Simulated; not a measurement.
## A computed series for CsPbCl3: response to strain

Take CsPbCl3 in the cubic perovskite structure (space group Pm-3m, No. 221; a = 5.736 Å) as the base. Axes: x, y, z lie along the cube axes.

Strains are applied to the cell and any free atomic positions relax; under biaxial strain the out-of-plane vector relaxes too.

Calculations: PBE, no spin-orbit coupling, earlier PAW set.

Notes on the quantities. energy relative to the base: free energy F; in-plane stress: mean in-plane stress (compression positive).

| change | energy relative to the base | in-plane stress | gap character | out-of-plane strain |
|---|---|---|---|---|
| base | 0 meV/atom | – | – | – |
| biaxial strain −4.69 %, plane normal [001], relaxed out of plane | +34 meV/atom | +3.5 GPa | direct at A | +1.78 % |
| biaxial strain −4.77 %, plane normal [110], relaxed out of plane | +22 meV/atom | +2.1 GPa | direct at T | +4.47 % |
| biaxial strain −0.53 %, plane normal [111], relaxed out of plane | +0.2 meV/atom | +0.1 GPa | direct at T | +0.68 % |
| uniaxial strain ε_zz = +1.05 % | +0.6 meV/atom | – | direct at A | – |

Spin-orbit coupling, missing from the scalar runs, can matter with Pb. Stability against distortions was not tested. Many cubic perovskites are stable only at high temperature; tilts and polar distortions were not tested. This is not the structure that CsPbCl3 has at room temperature and ambient pressure. Labels are those of the standard path for the cell's own space group.
